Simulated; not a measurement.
The parent structure is a 16-atom supercell of GaSe in the beta-GaS type structure (space group P6_3/mmc, No. 194; layered, stacked along the Cartesian z axis) at its relaxed geometry.

```
GaSe
1.0
    5.55730    -3.20851     0.00000
    1.85243     3.20851     0.00000
    0.00000     0.00000    15.50793
Ga Se
8 8
Direct
  0.83333   0.50000   0.17222
  0.33333   0.00000   0.17222
  0.16667   0.50000   0.67222
  0.66667   0.00000   0.67222
  0.16667   0.50000   0.82778
  0.66667   0.00000   0.82778
  0.83333   0.50000   0.32778
  0.33333   0.00000   0.32778
  0.83333   0.50000   0.59616
  0.33333   0.00000   0.59616
  0.16667   0.50000   0.09616
  0.66667   0.00000   0.09616
  0.16667   0.50000   0.40384
  0.66667   0.00000   0.40384
  0.83333   0.50000   0.90384
  0.33333   0.00000   0.90384
```

Level of theory: PBEsol-D3(BJ)/PAW, spin-orbit coupling left out, earlier PAW set.

Before the change:

| Quantity | Result |
|---|---|
| Mean distance from the defect site to its nearest host atoms (here a single atom, the other Ga of the Ga–Ga pair; the three Se neighbours lie slightly farther out) | 2.41 Å |
| Pressure | 0.0 GPa |

The change: one Ga atom is removed, atoms relaxed at fixed cell, starting from a slightly rattled geometry.

Task: What does the calculation give for the largest displacement of a host atom from its site in the perfect cell, mean distance from the defect site to its nearest host atoms and pressure after the change?

Result: The largest displacement of a host atom from its site in the perfect cell amounts to 1.96 Å; the mean distance from the defect site to its nearest host atoms drops by 0.52 Å to 1.89 Å; the pressure goes from zero to -1.2 GPa.

The cell is small, so the values are those of an ordered compound at a high defect concentration; dilute-limit values will differ. A case with no gap was solved on a k-mesh chosen for an insulator, which is coarse for it. Starting moments died away, wholly or in part, for Ga vacancy; another magnetic solution may exist. The defect cell is spin-polarised and ends with 0.1 μB.
